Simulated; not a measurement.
System: YF₂ (model structure, layers of trigonal prisms as in MoS2, but stacked with metal above metal as in 2H-NbS2, P6₃/mmc, No. 194, 6 atoms in the cell). Method: r²SCAN (PAW).

Settings: plane-wave cutoff 560 eV, 24×24×6 k mesh (along the axes of the cell as run), Fermi–Dirac smearing 0.05 eV, no spin polarisation (non-magnetic state), scalar-relativistic PAW data made under PBE.

Cell (relaxed at this level):

```
CELL_PARAMETERS angstrom
      3.39370     0.00000     0.00000
     -1.69685     2.93903     0.00000
      0.00000     0.00000     9.66305
ATOMIC_POSITIONS crystal
  Y  0.00000 0.00000 0.25000
  Y  0.00000 0.00000 0.75000
  F  0.33333 0.66667 0.38332
  F  0.66667 0.33333 0.61668
  F  0.66667 0.33333 0.88332
  F  0.33333 0.66667 0.11668
```

Problem. Estimate the bulk modulus B0 that the calculation returns.

Solution. 
- bulk modulus B0 = 17.3 GPa

The run finds no gap in the non-magnetic state. Y(II) has one d electron, so a magnetic state may lie lower and could have a gap; none was tried here.

Note: the bulk modulus is −V dP/dV from two relaxed cells at ±2 % in volume; the relaxation could raise the start's symmetry but not lower it, so the cell can be a saddle point.

Static lattice: no zero-point or thermal effects.

A model structure was made by putting elements into a prototype or built by hand; it is no filed structure, need not be a known phase, and can be a saddle point held by its symmetry.
